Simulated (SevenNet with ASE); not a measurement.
Consider Ge (diamond structure), 64 atoms, at 1110 K and 0 GPa, heated as the crystal in molecular dynamics.

Model: machine-learned potential SevenNet-0 (11 Jul 2024), trained on MPtrj (PBE and PBE+U); code SevenNet with ASE.

```yaml
state_found: liquid
density: 5.05 ± 0.05 g/cm³
volume_per_atom: 23.9 ± 0.2 Å³
potential_energy_per_atom: -4.219 ± 0.001 eV
first peak of g(r): 2.64 Å, height 2.4
coordination_number: 6.54 (counted to 3.42 Å)
self-diffusion coefficient of Ge (not corrected for cell size; error set to 5 % at least): (1.43 ± 0.10) × 10^-4 cm²/s
mean_frequency_of_the_velocity_spectrum: 2.5 THz
volume_change_from_the_starting_cell: 5.5 %
cost: around 70 core-minutes (rough)
```

Caution: this liquid lies under the measured melting point of 1211 K, yet the run began as the crystal and melted by itself, so in this small cell the potential melts too low.

States go by the mean squared displacement: a species diffuses where it passes 1.5 Å², still rises and gives D over 1e-6 cm²/s; a crystal has left its structure where atoms lie 0.35 Å off their sites on average or a cubic box changes its shape by 3 %.

Errors shown are sampling errors alone.

| frequency (THz) | spectral density (1/THz) |
|---|---|
| 0.05750 | 0.4067 |
| 0.2885 | 0.3687 |
| 0.5195 | 0.3024 |
| 0.7500 | 0.2500 |
| 0.9810 | 0.2258 |
| 1.212 | 0.2049 |
| 1.442 | 0.1795 |
| 1.674 | 0.1649 |
| 1.904 | 0.1617 |
| 2.135 | 0.1609 |
| 2.365 | 0.1569 |
| 2.596 | 0.1491 |
| 2.827 | 0.1424 |
| 3.058 | 0.1386 |
| 3.288 | 0.1364 |
| 3.519 | 0.1333 |
| 3.750 | 0.1266 |
| 3.981 | 0.1165 |
| 4.212 | 0.1052 |
| 4.442 | 0.0959 |
| 4.673 | 0.0900 |
| 4.905 | 0.0831 |
| 5.135 | 0.0731 |
| 5.365 | 0.0626 |
| 5.596 | 0.0534 |
| 5.827 | 0.0462 |
| 6.058 | 0.0404 |
| 6.289 | 0.0344 |
| 6.519 | 0.0291 |
| 6.750 | 0.0255 |
| 6.982 | 0.0224 |
| 7.212 | 0.0192 |
| 7.443 | 0.0164 |
| 7.673 | 0.0140 |
| 7.905 | 0.0122 |
| 8.136 | 0.0108 |
| 8.366 | 0.0095 |
| 8.596 | 0.0083 |
| 8.828 | 0.0073 |
| 9.058 | 0.0064 |
| 9.289 | 0.0056 |
| 9.520 | 0.0049 |
| 9.750 | 0.0043 |
| 9.982 | 0.0037 |
| 10.21 | 0.0033 |
| 10.44 | 0.0030 |
| 10.67 | 0.0025 |
| 10.90 | 0.0022 |
| 11.14 | 0.0019 |
| 11.37 | 0.0017 |
